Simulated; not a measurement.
## A computed series for C: response to strain

Base system: C in the diamond structure (space group Fd-3m, No. 227).

```
CELL_PARAMETERS angstrom
      0.00000     1.76587     1.76587
      1.76587     0.00000     1.76587
      1.76587     1.76587     0.00000
ATOMIC_POSITIONS crystal
  C  0.00000 0.00000 0.00000
  C  0.25000 0.25000 0.25000
```

Cartesian axes are those of the cell as printed.

Strains are applied to the cell and any free atomic positions relax; under biaxial strain the out-of-plane vector relaxes too.

All numbers come from plane-wave PAW DFT at the LDA level (unnamed code 420 eV), no spin-orbit coupling.

Notes on the quantities. pressure: mean of the normal stresses, compression positive.

```json
[
 {"change": "base", "volume per atom": "5.51 Å³", "pressure": "0.00 GPa", "electron mass": "1.8 mₑ along k, 0.29 mₑ across (off the special points)", "band gap": "4.17 eV"},
 {"change": "biaxial strain −3.00 %, plane normal [001], relaxed out of plane", "volume per atom": "5.22 Å³", "pressure": "27.08 GPa", "electron mass": "1.6 mₑ along k, 0.29 mₑ across (off the special points)", "band gap": "3.78 eV"},
 {"change": "biaxial strain −2.50 %, plane normal [001], relaxed out of plane", "volume per atom": "5.27 Å³", "pressure": "22.16 GPa", "electron mass": "1.6 mₑ along k, 0.29 mₑ across (off the special points)", "band gap": "3.85 eV"},
 {"change": "biaxial strain −2.00 %, plane normal [001], relaxed out of plane", "volume per atom": "5.32 Å³", "pressure": "17.40 GPa", "electron mass": "1.6 mₑ along k, 0.29 mₑ across (off the special points)", "band gap": "3.92 eV"},
 {"change": "biaxial strain −1.50 %, plane normal [001], relaxed out of plane", "volume per atom": "5.36 Å³", "pressure": "12.81 GPa", "electron mass": "1.6 mₑ along k, 0.29 mₑ across (off the special points)", "band gap": "3.98 eV"},
 {"change": "biaxial strain −1.00 %, plane normal [001], relaxed out of plane", "volume per atom": "5.41 Å³", "pressure": "8.39 GPa", "electron mass": "1.6 mₑ along k, 0.29 mₑ across (off the special points)", "band gap": "4.05 eV"},
 {"change": "biaxial strain +0.50 %, plane normal [001], relaxed out of plane", "volume per atom": "5.55 Å³", "pressure": "-3.98 GPa", "electron mass": "1.6 mₑ along k, 0.29 mₑ across (off the special points)", "band gap": "3.99 eV"},
 {"change": "biaxial strain +1.00 %, plane normal [001], relaxed out of plane", "volume per atom": "?", "pressure": "?", "electron mass": "1.6 mₑ along k, 0.29 mₑ across (off the special points)", "band gap": "?"},
 {"change": "biaxial strain +1.50 %, plane normal [001], relaxed out of plane", "volume per atom": "5.65 Å³", "pressure": "-11.49 GPa", "electron mass": "1.6 mₑ along k, 0.29 mₑ across (off the special points)", "band gap": "3.63 eV"},
 {"change": "biaxial strain +2.50 %, plane normal [001], relaxed out of plane", "volume per atom": "5.75 Å³", "pressure": "-18.46 GPa", "electron mass": "1.5 mₑ along k, 0.29 mₑ across (off the special points)", "band gap": "3.28 eV"}
]
```

Problem. Fill in the withheld entries from the trend.

Solution. 
- biaxial strain +1.00 %, plane normal [001], relaxed out of plane, volume per atom: 5.60 Å³
- biaxial strain +1.00 %, plane normal [001], relaxed out of plane, pressure: -7.80 GPa
- biaxial strain +1.00 %, plane normal [001], relaxed out of plane, band gap: 3.80 eV

Masses are band curvatures over ±0.01 Å⁻¹ around the edge as found on a finite set of k-points. The step in the mass along k from 1.8 mₑ in the base to 1.6 mₑ at small strains of either sign is numerical, not an effect of strain. Along k means along the line from Γ to the band edge. Stability against distortions was not tested. Labels are those of the standard path for the cell's own space group.
